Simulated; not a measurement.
**Band gap of ZrO₂ (Pnma, No. 62, 12 atoms in the cell; start mp-755089; a measured phase of this formula has another space group) at several levels of theory**

No measured value is used here.

```json
[
 {"level (code)": "LDA", "value (eV)": "4.17", "cell (Å³/atom)": "11.48"},
 {"level (code)": "PBEsol", "value (eV)": "4.14", "cell (Å³/atom)": "11.77"},
 {"level (code)": "PBEsol+SOC", "value (eV)": "4.14 (indirect)", "cell (Å³/atom)": "11.77"},
 {"level (code)": "r²SCAN", "value (eV)": "(withheld)", "cell (Å³/atom)": "11.94"},
 {"level (code)": "r²SCAN+SOC", "value (eV)": "(withheld)", "cell (Å³/atom)": "11.77"},
 {"level (code)": "dielectric-dependent PBEsol hybrid", "value (eV)": "(withheld)", "cell (Å³/atom)": "11.77"},
 {"level (code)": "HSE06", "value (eV)": "5.86", "cell (Å³/atom)": "11.77"},
 {"level (code)": "HSE06+SOC", "value (eV)": "5.86 (indirect)", "cell (Å³/atom)": "11.77"},
 {"level (code)": "PBE0", "value (eV)": "6.63", "cell (Å³/atom)": "11.77"}
]
```

### Question
What belongs in the gaps?

### Answer

- r²SCAN, value (eV): 4.68
- r²SCAN+SOC, value (eV): 4.74 (indirect)
- dielectric-dependent PBEsol hybrid, value (eV): 6.03

Computed values are for a static lattice. Spin–orbit coupling is included only where a level's name says +SOC; with heavier elements it mostly lowers gaps and can invert bands.  Values are at the PBEsol cell; LDA at the level's own relaxed cell; PBEsol at the level's own equilibrium cell; r²SCAN at the level's own equilibrium cell. Cutoffs and k meshes differ between the levels. The program's density-functional and Hartree–Fock values are scalar-relativistic unless marked +SOC, with PAW data made under PBE.

A start named mp-… is a Materials Project structure, which need not be a measured phase.
